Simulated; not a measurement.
Start of a relaxation of (Sn)7/(CdTe)7 zinc blende (110) superlattice on Sn -1.0% (the substrate's cell is 0.1 % off cubic on its mesh, so the two in-plane strains differ):

```xyz
28
Lattice="4.6633 0.0000 0.0000 0.0000 6.5855 0.0000 0.0000 0.0000 33.0771" Properties=species:S:1:pos:R:3 pbc="T T T"
Sn     0.0000     0.0000     0.0000
Sn     2.3316     1.6464     0.0000
Sn     2.3316     3.2927     2.3717
Sn     0.0000     4.9391     2.3717
Sn     0.0000     0.0000     4.7434
Sn     2.3316     1.6464     4.7434
Sn     2.3316     3.2927     7.1151
Sn     0.0000     4.9391     7.1151
Sn     0.0000     0.0000     9.4867
Sn     2.3316     1.6464     9.4867
Sn     2.3316     3.2927    11.8584
Sn     0.0000     4.9391    11.8584
Sn     0.0000     0.0000    14.2301
Sn     2.3316     1.6464    14.2301
Cd     2.3316     3.2927    16.5928
Te     0.0000     4.9391    16.5928
Cd     0.0000     0.0000    18.9464
Te     2.3316     1.6464    18.9464
Cd     2.3316     3.2927    21.3000
Te     0.0000     4.9391    21.3000
Cd     0.0000     0.0000    23.6536
Te     2.3316     1.6464    23.6536
Cd     2.3316     3.2927    26.0072
Te     0.0000     4.9391    26.0072
Cd     0.0000     0.0000    28.3608
Te     2.3316     1.6464    28.3608
Cd     2.3316     3.2927    30.7145
Te     0.0000     4.9391    30.7145
```

All values below come from PBE (plane waves to 420 eV, PAW). No spin–orbit coupling. Its k-point mesh 7×5×1, Fermi–Dirac width 0.01 eV.

Held fixed: cell quantities a, b, angles; free forces relaxed under 0.02 eV/Å.

Task: What does it relax into, and how much energy is released?

Result: The energy falls by 0.236 eV, and the end has space group Pmm2, which the start had and the run cannot lower.

```xyz
28
Lattice="4.6633 0.0000 0.0000 0.0000 6.5855 0.0000 0.0000 0.0000 33.1088" Properties=species:S:1:pos:R:3 pbc="T T T"
Sn     0.0000    -0.0260     0.1436
Sn     2.3316     1.6176    -0.0853
Sn     2.3316     3.0759     2.3770
Sn     0.0000     4.7433     2.3883
Sn     0.0000    -0.1799     4.7460
Sn     2.3316     1.4878     4.7587
Sn     2.3316     3.1095     7.1219
Sn     0.0000     4.7781     7.1219
Sn     0.0000    -0.1799     9.4978
Sn     2.3316     1.4878     9.4851
Sn     2.3316     3.0759    11.8668
Sn     0.0000     4.7433    11.8555
Sn     0.0000    -0.0260    14.1002
Sn     2.3316     1.6176    14.3290
Cd     2.3316     3.3404    16.5261
Te     0.0000     5.0666    16.6058
Cd     0.0000     0.1777    18.9721
Te     2.3316     1.8269    18.9808
Cd     2.3316     3.4374    21.3375
Te     0.0000     5.0967    21.3092
Cd     0.0000     0.1359    23.6763
Te     2.3316     1.7954    23.6763
Cd     2.3316     3.4374    26.0151
Te     0.0000     5.0967    26.0434
Cd     0.0000     0.1777    28.3804
Te     2.3316     1.8269    28.3718
Cd     2.3316     3.3404    30.8265
Te     0.0000     5.0666    30.7468
```
